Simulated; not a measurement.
A computed series for Ge: response to strain and stress

The parent structure is Ge in the diamond structure (space group Fd-3m, No. 227; a = 5.700 Å). Axes: x, y, z lie along the cube axes.

Atoms relax in every strained cell; under biaxial strain the out-of-plane vector relaxes, under stress the whole cell.

Calculations: PBE-D3(BJ) (plane waves to 420 eV, PAW, no spin-orbit coupling).

Notes on the quantities. energy relative to the base: free energy F.

| case | pressure | space group | energy relative to the base | shortest interatomic distance |
|---|---|---|---|---|
| base | 0.0 GPa | Fd-3m (No. 227) | 0 meV/atom | 2.468 Å |
| biaxial strain −2.41 %, plane normal [001] | 2.1 GPa | I4_1/amd (No. 141) | +11 meV/atom | 2.443 Å |
| biaxial strain −4.50 %, plane normal [110] | 4.7 GPa | Imma (No. 74) | +46 meV/atom | 2.400 Å |
| biaxial strain −0.29 %, plane normal [111] | 0.3 GPa | R-3m (No. 166) | +0.2 meV/atom | 2.463 Å |
| biaxial strain +2.51 %, plane normal [111] | -2.2 GPa | R-3m (No. 166) | +13 meV/atom | 2.477 Å |
| isotropic strain −2.94 % | 7.1 GPa | Fd-3m (No. 227) | +40 meV/atom | 2.396 Å |
| isotropic strain +0.52 % | -0.9 GPa | Fd-3m (No. 227) | +1.1 meV/atom | 2.481 Å |
| uniaxial strain ε_xx = −0.47 % | 0.3 GPa | ? | +0.2 meV/atom | 2.464 Å |
| 8 GPa uniaxial tension along x | – | I4_1/amd (No. 141) | +56 meV/atom | 2.519 Å |
| tensor shear ε_xz = −1.37 % | 0.0 GPa | Imma (No. 74) | ? | 2.459 Å |

Complete the table.


- uniaxial strain ε_xx = −0.47 %, space group: I4_1/amd (No. 141)
- tensor shear ε_xz = −1.37 %, energy relative to the base: +3.0 meV/atom

At this level the unstrained base has no gap, though real Ge is a semiconductor; under −2.94 % isotropic strain a gap of 0.39 eV opens. All runs use a 10×10×10 k-mesh and 0.05 eV smearing. Only the symmetry that the load breaks is released, and stability is untested. The base started in C2/m and relaxed to Fd-3m at this level.

The program is an electronic-structure code.
